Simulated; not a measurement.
## Report: BaTiO₃ (Pm-3m), uniaxial stress along [111]

Cell and atoms are relaxed with PBEsol to each stress (compression positive); bands and masses by PBEsol with spin-orbit coupling, rigid bands (plane waves, PAW). Strains are changes of length against the unloaded cell.

```cif
data_BaO3Ti
_chemical_formula_sum 'Ba1 Ti1 O3'
_space_group_name_H-M_alt 'Pm-3m'
_space_group_IT_number 221
_space_group_name_Hall '-P 4 2 3'
_cell_length_a 3.96987
_cell_length_b 3.96987
_cell_length_c 3.96987
_cell_angle_alpha 90.000
_cell_angle_beta 90.000
_cell_angle_gamma 90.000
loop_
_atom_site_label
_atom_site_type_symbol
_atom_site_symmetry_multiplicity
_atom_site_Wyckoff_symbol
_atom_site_fract_x
_atom_site_fract_y
_atom_site_fract_z
_atom_site_occupancy
Ba1 Ba 1 b 0.50000 0.50000 0.50000 1
Ti1 Ti 1 a 0.00000 0.00000 0.00000 1
O1 O 3 d 0.00000 0.00000 0.50000 1
```

```csv
stress (GPa),strain [111] (%),strain [1−10] (%),gap (eV),mean mₑ*
-2.00,0.66,-0.14,1.778,0.71
-1.00,0.33,-0.07,1.791,0.70
0,0,0,1.802,0.69
1.00,-0.33,0.07,1.797,0.70
2.00,-0.65,0.14,1.788,0.71
```

[111] is the direction of the load; [11−2] strains as [1−10]. Masses are conductivity masses at 300 K in electron masses, harmonic means over x, y and z.

Q: From the two loads next to zero, find the Young modulus and the ratio of transverse to axial strain.

A: Between -1.00 and 1.00 GPa the strain along [111] changes by -0.66 % and that along [1−10] by 0.14 %. The modulus is 2.00/0.0066 = 300 GPa and the ratio of the strains 0.21 (PBEsol, atoms relaxed).

Q: How fast does the gap move on either side of zero load?

A: Under tension, (1.778 − 1.802) eV over -2.00 GPa = 12 meV/GPa, or about -3.6 eV per unit strain; under compression, (1.788 − 1.802) eV over 2.00 GPa = -7 meV/GPa, or about 2.2 eV per unit strain. The two slopes part by 19 meV/GPa; gaps are resolved to about 0.01 eV, which allows 10 meV/GPa, so they differ, even in sign: the gap has a turning point near zero load.

Masses are those of dilute carriers in rigid bands with one relaxation time, without polarons. Third decimals of gaps are kept for the arithmetic. Every relaxation keeps the starting phase (space group R-3m under this load), so a transition, a distortion that breaks the symmetry or fracture can't show.

BaTiO3 (Pm-3m) is not the form stable at room temperature and pressure; it is a metastable, high-pressure, high- or low-temperature or hypothetical form.
